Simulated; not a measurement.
Base system: SiO₂ (space group P6_222, No. 180; a = 5.059 Å, c = 5.541 Å).

Calculations: unnamed code, r2SCAN, PAW, cutoff 500 eV, scalar-relativistic without spin-orbit coupling.

For the base:

c/a ratio: 1.095
Volume per atom: 13.65 Å³

One thing is altered: a hydrostatic pressure of 4.5 GPa.

Problem. What does the calculation give for the c/a ratio after the change?

Solution. The c/a ratio increases by 0.0064 (1.095 → 1.102).

Problem. How does this affect the volume per atom?

Solution. The volume per atom decreases by 0.41 Å³ to 13.24 Å³.

Load acts through the strain it causes; cell and atoms are relaxed under it. No phonon test of stability was made.
